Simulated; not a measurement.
Migration of Si vacancy, charge 0, in different hosts. Method: PBE, PAW (plane waves to 420 eV).

Each figure is the lowest single hop between equivalent sites among the routes that converged and passed our checks, counted from the lowest site run. It need not be the barrier to long-range diffusion, and untried routes may lie lower. Climbing-image NEB, static nuclei, fixed cells, no finite-size correction; on the finer meshes named, energies are single points at the band's geometries. Saddle orders were checked for a part of the study's bands only and are not shown. Vacancies start on their lattice site; split forms were not set up. Spin-orbit coupling is left out.

| Host | Route | Hop (Å) | Neighbours at the saddle | Barrier (eV) | Cell |
|---|---|---|---|---|---|
| TiSi2 (Cmcm) | a nearby Si jumps into the vacancy | 1.80 | 2 Si at 2.64; 4 Ti at 2.50 Å | 0.30 | 72 sites, 3×2×4 shifted |
| tetragonal WSi2 | a nearby Si jumps into the vacancy | 2.33 | 2 Si at 2.57, 2 Si at 2.65; 2 W at 2.39 Å | 0.60 | 54 sites, 4×4×5 shifted |
| SiRu (Pm-3m) | a nearby Si jumps into the vacancy | 2.77 | 4 Ru at 2.23 Å | 1.87 | 54 sites, 3×3×3 shifted |
| SiMo3 (Pm-3n) | a nearby Si jumps into the vacancy | 4.24 | 3 Mo at 2.26 Å | (withheld) | 64 sites, 3×3×3 shifted |

Fill in the missing entries.


- SiMo3 (Pm-3n), Barrier (eV): 6.68
